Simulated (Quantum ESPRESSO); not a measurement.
Convergence series on ZnS (P6_3mc, 12 atoms in the cell)

```
ZnS
1.0
    3.72913     0.00000     0.00000
   -1.86457     3.22953     0.00000
    0.00000     0.00000    18.29209
Zn S
6 6
Direct
  0.33333   0.66667   0.83326
  0.66667   0.33333   0.33326
  0.66667   0.33333   0.66686
  0.33333   0.66667   0.16686
  0.00000   0.00000   0.49994
  0.00000   0.00000   0.99994
  0.33333   0.66667   0.95812
  0.66667   0.33333   0.45812
  0.66667   0.33333   0.79171
  0.33333   0.66667   0.29171
  0.00000   0.00000   0.62511
  0.00000   0.00000   0.12511
```

Computed with PBE, PSlibrary PAW (PBE) pseudopotentials (plane waves; Quantum ESPRESSO).

The starting cell comes from a database of computed structures (which also holds hypothetical and non-ambient phases and stackings), without a prior relaxation at this level. Its lattice was rescaled by a random factor within 2.5 % of one. In the base run, with a pressure of about 7 GPa the cell is away from its equilibrium volume at this level.

Held fixed: ecutwfc = 50 Ry; occupations = smearing; smearing = gauss; degauss = 0.0036749 Ry; potentials = {Zn: Zn.pbe-dn-kjpaw_psl.1.0.0.UPF, S: S.pbe-n-kjpaw_psl.1.0.0.UPF}; K_POINTS = automatic 4 4 1 0 0 0; conv_thr = 1e-10 Ry; mixing_beta = 0.5.

ΔF is the free energy per atom less that of the last row (800 Ry).

| ecutrho | ΔF (meV/atom) | pressure (GPa) | largest force (eV/Å) | gap on the mesh (eV) |
|---|---|---|---|---|
| 100 Ry | -32.0 | 8.85 | 0.060 | 2.463 |
| 150 Ry | -2.7 | 7.33 | 0.032 | 2.438 |
| 200 Ry | -0.11 | 7.34 | 0.031 | 2.435 |
| 250 Ry | -0.17 | 7.33 | 0.031 | 2.435 |
| 300 Ry | -0.01 | 7.32 | 0.031 | 2.435 |
| 400 Ry | -0.01 | 7.32 | 0.031 | 2.435 |
| 500 Ry | 0.00 | 7.32 | 0.031 | 2.435 |
| 600 Ry | -0.01 | 7.32 | 0.031 | 2.435 |
| 800 Ry | 0.00 | 7.32 | 0.031 | 2.435 |

Pressure within 0.5 GPa of the last row: from ecutrho = 150 Ry on; the one before it is off by 1.5 GPa. The value it settles on is 7.3 GPa at this level of theory and with the other settings as held.

Energy within 5 meV/atom of the last row: from ecutrho = 150 Ry on; the one before it is off by 32 meV/atom.

Gaps are taken between levels on the mesh.
